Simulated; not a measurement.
Convergence study of the k-point mesh for Bi2Se3 (R3m, 5 atoms in the cell)

```
Bi2Se3
1.0
    9.66929    -2.08035     0.00000
    9.66929     2.08035     0.00000
    9.22170     0.00000     3.57537
Bi Se
2 3
Direct
  0.40274   0.40274   0.40274
  0.59900   0.59900   0.59900
  0.00000   0.00000   0.00000
  0.21200   0.21200   0.21200
  0.78800   0.78800   0.78800
```

Computed with PBE (plane waves, PAW).

Base settings: basis.ecutwfc = 420 eV; kpoints.mp_grid.grid = 6 6 6; hamiltonian.xc = pbe; hamiltonian.pseudopotentials = {kind: paw} (the program's default PAW files); scf.occupations.method = fermi_dirac; scf.occupations.width = 0.02 eV.

The second cell is the first with its lattice scaled by 0.98.

Only quantities that move along the ladder and can be compared are tabulated.

The count of work is k-points × plane waves × bands × iterations; it is no time. Core times come from one kind of shared machine, to one figure; runs under 30 s give none.

The starting cell has typed, rounded lattice constants, without a prior relaxation at this level. Its lattice was rescaled by up to half a per cent. One atom was moved a little off its site on purpose. Spin-orbit coupling is off. The program's pressure includes its estimate of the finite-basis (Pulay) stress.

Steps (kpoints.mp_grid.grid): 2 2 2; 3 3 3; 4 4 4; 5 5 5; 6 6 6; 7 7 7; 8 8 8; 9 9 9; 10 10 10; 11 11 11; 12 12 12; 13 13 13; 15 15 15; 16 16 16; 18 18 18; 20 20 20.

Task: What is the coarsest kpoints.mp_grid.grid that holds the free energy within 2 meV/atom of the last step, with all finer ones?

Result: 5 5 5, at 0.024 of the last step's count of work; the step before is off by 2.6 meV/atom.

Task: What is the coarsest kpoints.mp_grid.grid that holds the pressure within 0.5 GPa of the last step, with all finer ones?

Result: 3 3 3, at 0.0077 of the last step's count of work; the step before is off by 1.8 GPa.

Task: What is the coarsest kpoints.mp_grid.grid that holds the forces within 0.01 eV/Å of the last step, with all finer ones?

Result: 9 9 9, at 0.11 of the last step's count of work; the step before is off by 0.011 eV/Å.

```csv
kpoints.mp_grid.grid,free energy less the last step's (meV/atom),energy of the compressed cell less the first (meV/atom),pressure (GPa),largest difference of a force vector from the last step's (eV/Å),gap on the mesh (eV),count of work / last,core time / last (rough)
2 2 2,180.36,64.87,3.83,0.765,0.237,0.0059,–
3 3 3,2.61,42.77,1.93,0.144,0.308,0.0077,–
4 4 4,-2.62,42.28,1.89,0.070,0.303,0.017,–
5 5 5,-0.98,43.09,1.96,0.064,0.300,0.024,–
6 6 6,0.08,43.63,2.01,0.036,0.295,0.041,–
7 7 7,0.15,43.85,2.03,0.021,0.292,0.056,–
8 8 8,-0.05,43.88,2.03,0.011,0.290,0.083,0.1
9 9 9,-0.14,43.87,2.03,0.005,0.289,0.11,–
10 10 10,-0.11,43.88,2.03,0.003,0.289,0.15,0.1
11 11 11,-0.07,43.89,2.03,0.001,0.288,0.19,0.2
12 12 12,-0.04,43.90,2.03,0.001,0.288,0.24,0.4
13 13 13,-0.02,43.91,2.03,0.000,0.288,0.30,0.3
15 15 15,0.00,43.92,2.03,0.000,0.288,0.44,0.6
16 16 16,0.00,43.92,2.03,0.000,0.288,0.53,0.9
18 18 18,0.00,43.92,2.03,0.000,0.288,0.74,0.8
20 20 20,0.00,43.92,2.03,0.000,0.288,1.0,1
```

Keys are those of the program.
